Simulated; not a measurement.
The parent structure is Ta in the bcc (W type) structure (space group Im-3m, No. 229).

```
CELL_PARAMETERS angstrom
     -1.65979     1.65979     1.65979
      1.65979    -1.65979     1.65979
      1.65979     1.65979    -1.65979
ATOMIC_POSITIONS crystal
  Ta 0.00000 0.00000 0.00000
```

The other end (x = 1) is V in the bcc (W type) structure (space group Im-3m, No. 229): 13.46 Å³/atom, gap zero.

Computed with PBE (plane waves to 420 eV, PAW, scalar-relativistic without spin-orbit coupling).

V replaces a fraction x of Ta; each row is one arrangement (x, atoms in the cell, starting space group or random), fully relaxed.

One change was made to it. Results:

The volume per atom shrinks by 3.56 Å³ (18.29 Å³ → 14.73 Å³); the band gap stays zero; the mixing energy comes out as +0.05 eV/atom (to 0.01 eV only: unlike meshes or grids).

Which of these changes matches the shifts?
(A) x(V) = 0.333, 3 atoms, I4/mmm
(B) x(V) = 0.5, 4 atoms, Cmme
(C) x(V) = 0.75, 4 atoms, Fm-3m

C, x(V) = 0.75, 4 atoms, Fm-3m. For comparison, the volume per atom in the other runs: x(V) = 0.333, 3 atoms, I4/mmm gives 16.72 Å³; x(V) = 0.5, 4 atoms, Cmme gives 15.98 Å³.

These are small ordered cells, not random alloys; other orderings at the same x differ. Stability against distortions was not tested. Starting moments died away, wholly or in part, for x(V) = 0.75, 4 atoms, Fm-3m, Ta → V, x(V) = 0.333, 3 atoms, I4/mmm and x(V) = 0.5, 4 atoms, Cmme; another magnetic solution may exist. All final runs are without spin polarisation. An odd electron count without spin: Ta2V.

The program is a first-principles code.
